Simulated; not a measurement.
Input:

```xyz
6
Lattice="3.1090 0.0000 0.0000 -1.5545 2.6925 0.0000 0.0000 0.0000 11.7085" Properties=species:S:1:pos:R:3 pbc="T T T"
Mo     0.0000     1.7950     2.9271
Mo     1.5545     0.8975     8.7814
S      0.0000     1.7950     7.2181
S      1.5545     0.8975     1.3638
S      1.5545     0.8975     4.4904
S      0.0000     1.7950    10.3447
```

No spin polarisation.

A single point on WS2 with a change (W → Mo), its geometry relaxed with PBEsol-D3(BJ).

All numbers come from r2SCAN (PAW, no spin-orbit coupling), earlier PAW set. Settings: 12×12×3 k-points, 0.05 eV Fermi–Dirac smearing.

Task: Predict the gap character, smallest direct gap, band gap and width of the top valence band.

Result: 
* **Gap character**: indirect, Γ → K–Γ (44 % along)
* **Smallest direct gap**: 1.91 eV
* **Band gap**: 0.68 eV
* **Width of the top valence band**: 1.93 eV

Single points use the geometry relaxed with PBEsol-D3(BJ). Stability against distortions was not tested. The cell was made from WS2 by this change: W → Mo.
